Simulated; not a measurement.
ZnCl2 (I-42d, No. 122)

The numbers are results of PBE-D3(BJ) (PAW), not measurements.

Run with plane-wave cutoff 500 eV, scalar-relativistic PAW data made under PBE.

Cell: relaxed at this level.

| Property | Result |
|---|---|
| equilibrium volume per atom | 24.70 Å³/atom |
| equilibrium lattice constant a | 5.356 Å |
| c axis length | 10.333 Å |

The computed numbers hold no vibrational or temperature effects.

Cost on a shared machine: around 2.5 core-minutes (rough).

The program is an electronic-structure code.
